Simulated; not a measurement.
Defect migration in TiO2 (Pbcn): interstitial Li, charge state +1. All values below come from PBE, PAW (plane waves to 420 eV).

Cell of 96 host sites held at the relaxed PBE lattice; the Γ point alone; Fermi-Dirac width 0.01 eV, spin-restricted; finite-size errors left in. Energies are static. The charge state is imposed; whether it is stable for some Fermi level was not computed. Sites that were not tried may lie lower.

Barriers: single points on a 2×2×2 k-point mesh shifted by half a step at the bands' geometries.

The step: Li moves alone to another site. Atoms about the jump, Cartesian Å from the middle of the jump, before and after:

```
atom     x0     y0     z0     x1     y1     z1
----  -----  -----  -----  -----  -----  -----
Li1    1.14  -1.39   0.00  -1.14   1.39   0.00
O2    -0.06  -0.06   0.82  -0.10  -0.03   0.82
O3     0.08   1.39  -1.64   0.08   1.34  -1.59
O4    -0.08  -1.44  -1.59  -0.10  -1.42  -1.63
O5    -2.20  -0.11  -0.82  -2.19  -0.03  -0.82
Ti6   -1.13   0.24  -2.46  -1.14   0.22  -2.49
Ti7    1.15   1.20   0.00   1.32   1.02   0.00
Ti8   -1.32  -1.77   0.00  -1.15  -1.73   0.00
O9     2.35  -0.06  -0.82   2.42  -0.13  -0.85
O10    0.11   2.73   0.84   0.06   2.73   0.82
Ti11  -1.11   0.25   2.44  -1.15   0.22   2.49
O12    0.10  -2.81   0.82   0.10  -2.86   0.83
O13   -2.21  -1.42   1.64  -2.19  -1.42   1.63
Ti14  -3.43   1.06   0.00  -3.60   1.02  -0.01
Ti15   1.14  -2.57  -2.49   1.13  -2.55  -2.47
O16   -2.38   1.36   1.62  -2.37   1.34   1.59
O17   -0.09  -0.09  -4.08  -0.10  -0.09  -4.10
O18   -2.39   2.69  -0.83  -2.35   2.73  -0.82
O19   -2.18  -1.43  -3.30  -2.19  -1.42  -3.29
O20    2.19   2.73  -0.84   2.20   2.67  -0.82
Ti21   1.13   3.05  -2.50   1.13   3.03  -2.46
O22    2.19  -2.82  -0.82   2.19  -2.90  -0.84
O23   -2.42  -2.92  -0.85  -2.39  -2.86  -0.83
O24   -2.39   1.35  -3.29  -2.38   1.38  -3.29
O25    2.37  -1.44   1.59   2.37  -1.43   1.62
O26    2.21   1.39   1.64   2.21   1.36   1.64
O27    2.19   1.38  -3.30   2.18   1.36  -3.30
O28    2.38  -1.41  -3.29   2.40  -1.43  -3.29
```

Q: Predict the transition state.

A: 
```csv
atom,x,y,z
Li1,-0.19,-0.02,-0.69
O2,0.09,0.02,0.98
O3,0.08,1.35,-1.72
O4,-0.14,-1.53,-1.59
O5,-2.08,-0.13,-0.81
Ti6,-1.19,0.27,-2.70
Ti7,1.47,1.28,0.18
Ti8,-1.29,-1.98,0.02
O9,2.40,-0.05,-0.80
O10,0.16,2.73,0.87
Ti11,-1.04,0.25,2.43
O12,0.09,-2.91,0.84
O13,-2.19,-1.45,1.60
Ti14,-3.32,1.02,0.00
Ti15,1.10,-2.57,-2.47
O16,-2.35,1.36,1.62
O17,-0.07,-0.10,-4.14
O18,-2.37,2.67,-0.83
O19,-2.20,-1.40,-3.32
O20,2.23,2.72,-0.82
Ti21,1.06,2.96,-2.47
O22,2.18,-2.89,-0.83
O23,-2.46,-2.98,-0.88
O24,-2.41,1.42,-3.35
O25,2.41,-1.42,1.62
O26,2.34,1.44,1.73
O27,2.21,1.36,-3.30
O28,2.37,-1.42,-3.28
```
It lies 2.14 eV above the start and 2.14 eV above the end. The check of the saddle point's order was inconclusive.
